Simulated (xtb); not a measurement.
xtb 6.7.1, GFN2-xTB: Zr(Br)3(MeCp) (C[c-]1cccc1.[Br][Zr+]([Br])[Br]), 17 atoms. The geometry is a generated start, not checked to be a minimum at this level.

```
Item                                                                                                           Result
------------------------  -------------------------------------------------------------------------------------------
method                                                                                                       GFN2-xTB
--acc                                                                                                     1 (default)
--etemp (K)                                                                                             300 (default)
detailed input (--input)  none: ANC optimiser, Lindh (1995) Hessian, microcycle=20, maxdispl=1.0, hlow=0.01 (default)
basis functions                                                                                                    71
valence electrons                                                                                                  56
```

```xyz
17

Zr     0.5457     0.9847    -1.0952
Br    -0.5808     3.1100    -0.3695
Br     2.9296     1.7596    -0.9741
Br     0.1684     1.2285    -3.5665
C     -0.9488     0.3795     2.0419
C     -0.3870    -0.2545     0.7989
C      0.9497    -0.6910     0.6178
C      1.0411    -1.3428    -0.6419
C     -0.2385    -1.3075    -1.2428
C     -1.1168    -0.6150    -0.3666
H     -2.0002     0.1169     2.1534
H     -0.8773     1.4712     2.0253
H     -0.4093     0.0243     2.9198
H      1.7339    -0.6515     1.3670
H      1.9062    -1.8817    -1.0142
H     -0.5253    -1.8135    -2.1588
H     -2.1906    -0.5173    -0.4946
```

Charge 0 and multiplicity 1 are set for this test and not shown to be the ground state.

The structure is relaxed from this start with --opt LEVEL for the levels crude, sloppy, loose, lax, normal, tight, vtight, extreme, once each. Up to the end of the extreme run atoms move by at most 1.1 Å along an axis.

Question: What is the loosest level that ends within 5 meV of the extreme run, and how many cycles does it take?

Answer: normal: 27 cycles against 55, ending 2.4 meV above.

```csv
level,cycles,energy above the extreme run (meV),gradient norm (eV/Å)
crude,1,67,0.063
sloppy,1,67,0.063
loose,1,67,0.063
lax,1,67,0.063
normal,27,2.4,0.045
tight,40,0.17,0.013
vtight,54,under 0.01,0.0026
extreme,55,—,0.0016
```
